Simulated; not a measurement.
Band-edge transport in semiconductors and insulators: CsH (Pm-3m) under several functionals (unnamed code without spin-orbit coupling). The PBE cell:

```
CsH
1.0
    3.85431     0.00000     0.00000
    0.00000     3.85431     0.00000
    0.00000     0.00000     3.85431
Cs H
1 1
Direct
  0.00000   0.00000   0.00000
  0.50000   0.50000   0.50000
```

```json
[
 {"Functional": "PBE", "cell relaxed with": "PBE", "volume (Å³/atom)": "28.63", "band gap": "2.61 eV", "electron conductivity mass": "0.40 mₑ", "hole conductivity mass": "0.56 mₑ", "Seebeck coefficient, n-type 1e19 cm⁻³": "-274 μV/K"},
 {"Functional": "PBEsol", "cell relaxed with": "PBEsol", "volume (Å³/atom)": "25.84", "band gap": "2.54 eV", "electron conductivity mass": "0.55 mₑ", "hole conductivity mass": "0.45 mₑ", "Seebeck coefficient, n-type 1e19 cm⁻³": "-331 μV/K"},
 {"Functional": "r2SCAN", "cell relaxed with": "PBEsol", "volume (Å³/atom)": "25.84", "band gap": "?", "electron conductivity mass": "?", "hole conductivity mass": "?", "Seebeck coefficient, n-type 1e19 cm⁻³": "?"}
]
```

Q: Given the cheaper levels, estimate the r2SCAN row.

A: 
- r2SCAN, band gap: 3.16 eV
- r2SCAN, electron conductivity mass: 0.54 mₑ
- r2SCAN, hole conductivity mass: 0.54 mₑ
- r2SCAN, Seebeck coefficient, n-type 1e19 cm⁻³: -320 μV/K

For the band gap, PBE gives 2.61 eV and r2SCAN 3.16 eV: PBE lies 17 % below.

Masses are for dilute carriers at 300 K, harmonic means over directions unless an axis is named. Seebeck coefficients are for the stated density at 300 K, with one relaxation time for all states and whether or not that doping can be reached. Spin-orbit coupling is left out.

Computed structure with no diffraction record at hand here (it may be known, metastable or hypothetical): CsH (Pm-3m).
